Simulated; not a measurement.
A structure of MoSi2 (TiSi2 (C54) type start, 24-atom cell) off equilibrium:

```yaml
crystal:
  lattice:
    - [-4.62569, 4.00574, -4.40091]
    - [4.62569, 4.00574, 4.40091]
    - [4.62569, 4.00574, -4.40091]
  atoms:
    - { symbol: Mo, position: [0.75000, 0.00000, 0.25000] }
    - { symbol: Mo, position: [0.00000, 0.50000, 0.50000] }
    - { symbol: Mo, position: [0.25000, 0.00000, 0.75000] }
    - { symbol: Mo, position: [0.50000, 0.50000, 0.00000] }
    - { symbol: Mo, position: [0.87500, 0.50000, 0.12500] }
    - { symbol: Mo, position: [0.12500, 0.00000, 0.37500] }
    - { symbol: Mo, position: [0.37500, 0.50000, 0.62500] }
    - { symbol: Mo, position: [0.62500, 0.00000, 0.87500] }
    - { symbol: Si, position: [0.09115, 0.34115, 0.25000] }
    - { symbol: Si, position: [0.34115, 0.84115, 0.50000] }
    - { symbol: Si, position: [0.59115, 0.34115, 0.75000] }
    - { symbol: Si, position: [0.84115, 0.84115, 0.00000] }
    - { symbol: Si, position: [0.40885, 0.65885, 0.25000] }
    - { symbol: Si, position: [0.65885, 0.15885, 0.50000] }
    - { symbol: Si, position: [0.90885, 0.65885, 0.75000] }
    - { symbol: Si, position: [0.15885, 0.15885, 0.00000] }
    - { symbol: Si, position: [0.78385, 0.65885, 0.37500] }
    - { symbol: Si, position: [0.03385, 0.15885, 0.62500] }
    - { symbol: Si, position: [0.28385, 0.65885, 0.87500] }
    - { symbol: Si, position: [0.53385, 0.15885, 0.12500] }
    - { symbol: Si, position: [0.46615, 0.34115, 0.37500] }
    - { symbol: Si, position: [0.71615, 0.84115, 0.62500] }
    - { symbol: Si, position: [0.96615, 0.34115, 0.87500] }
    - { symbol: Si, position: [0.21615, 0.84115, 0.12500] }
```

Computed with r2SCAN (plane waves to 500 eV, PAW). Spin–orbit coupling is left out; the runs are not spin-polarised. Its k-point mesh 5×5×5, Fermi–Dirac width 0.05 eV.

### Question
What forces act on the atoms (eV/Å, in the order given), and what is the pressure?

### Answer
| atom | Fx | Fy | Fz |
|---|---|---|---|
| Mo1 | 0.000 | 0.000 | 0.000 |
| Mo2 | 0.000 | 0.000 | 0.000 |
| Mo3 | 0.000 | 0.000 | 0.000 |
| Mo4 | 0.000 | 0.000 | 0.000 |
| Mo5 | 0.000 | 0.000 | 0.000 |
| Mo6 | 0.000 | 0.000 | 0.000 |
| Mo7 | 0.000 | 0.000 | 0.000 |
| Mo8 | 0.000 | 0.000 | 0.000 |
| Si9 | 0.000 | -0.467 | 0.000 |
| Si10 | 0.000 | -0.467 | 0.000 |
| Si11 | 0.000 | -0.467 | 0.000 |
| Si12 | 0.000 | -0.467 | 0.000 |
| Si13 | 0.000 | 0.467 | 0.000 |
| Si14 | 0.000 | 0.467 | 0.000 |
| Si15 | 0.000 | 0.467 | 0.000 |
| Si16 | 0.000 | 0.467 | 0.000 |
| Si17 | 0.000 | 0.467 | 0.000 |
| Si18 | 0.000 | 0.467 | 0.000 |
| Si19 | 0.000 | 0.467 | 0.000 |
| Si20 | 0.000 | 0.467 | 0.000 |
| Si21 | 0.000 | -0.467 | 0.000 |
| Si22 | 0.000 | -0.467 | 0.000 |
| Si23 | 0.000 | -0.467 | 0.000 |
| Si24 | 0.000 | -0.467 | 0.000 |

Pressure: -4.30 GPa.
